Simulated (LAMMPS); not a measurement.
Pressure dependence of SiO2 (quartz) at 1440 K, from the crystal.

Model: classical MD, pair style tersoff, file SiO.tersoff; code LAMMPS.

```json
[
 {"P (GPa)": "0", "state": "crystal; no diffusion seen in 30 ps", "volume": "14.170 ± 0.003 Å³/atom", "coordination number of O by Si": "2.00 (counted to 2.34 Å)"},
 {"P (GPa)": "2", "state": "crystal; no diffusion seen in 30 ps", "volume": "13.775 ± 0.005 Å³/atom", "coordination number of O by Si": "2.00 (counted to 2.38 Å)"},
 {"P (GPa)": "5", "state": "solid that has left the starting structure; no diffusion seen in 30 ps", "volume": "12.405 ± 0.005 Å³/atom", "coordination number of O by Si": "2.01 (counted to 2.18 Å)"}
]
```

Caution: in nature quartz isn't the stable form at 1440 K at 0 GPa (tridymite is) or at 5 GPa (coesite is), and short runs can keep a crystal from turning into the stable form.

Caution (0 and 2 GPa): a run this short can hold a crystal over, or a liquid under, the potential's own melting point, which these runs don't give.

States go by the mean squared displacement: a species diffuses where it passes 1.5 Å², still rises and gives D over 1e-6 cm²/s; a crystal has left its structure where atoms lie 0.35 Å off their sites on average or a cubic box changes its shape by 3 %, or the axial ratios of another lie 8 % off the starting cell's, which the potential's own relaxation can also do.

Uncertainties are statistical and leave out the potential's own error.
